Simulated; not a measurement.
# SiC: response to strain

The reference is SiC in the wurtzite structure (space group P6_3mc, No. 186; a = 3.0920 Å, c = 5.0743 Å). Axes: x lies along a and z along c of the hexagonal cell.

Strains are applied to the cell and any free atomic positions relax.

Computed with PBE (PAW, no SOC).

Notes on the quantities. energy relative to the base: free energy F.

```csv
variant,smallest direct gap,electron mass,band gap,energy relative to the base
base,3.94 eV,"0.27 mₑ along c, 0.44 mₑ across (at K)",2.31 eV,0 meV/atom
tensor shear ε_xz = +1.67 %,3.95 eV,"0.26 mₑ along z, 0.44 mₑ across (off the special points)",2.23 eV,+5.5 meV/atom
tensor shear ε_xz = +0.33 %,3.94 eV,"0.26 mₑ along z, 0.44 mₑ across (off the special points)",2.30 eV,+0.2 meV/atom
tensor shear ε_xz = +0.67 %,3.94 eV,"0.26 mₑ along z, 0.44 mₑ across (off the special points)",2.29 eV,+0.9 meV/atom
tensor shear ε_xz = +2.00 %,3.95 eV,"0.26 mₑ along z, 0.44 mₑ across (off the special points)",2.20 eV,+7.9 meV/atom
tensor shear ε_xz = +1.00 %,3.94 eV,"0.27 mₑ along z, 0.44 mₑ across (off the special points)",2.27 eV,+2.0 meV/atom
tensor shear ε_xz = +1.33 %,3.95 eV,"0.27 mₑ along z, 0.45 mₑ across (off the special points)",2.25 eV,+3.5 meV/atom
```

Effective masses come from finite differences of ±0.01 Å⁻¹. No phonon test of stability was made. Labels are those of the standard path for the cell's own space group.
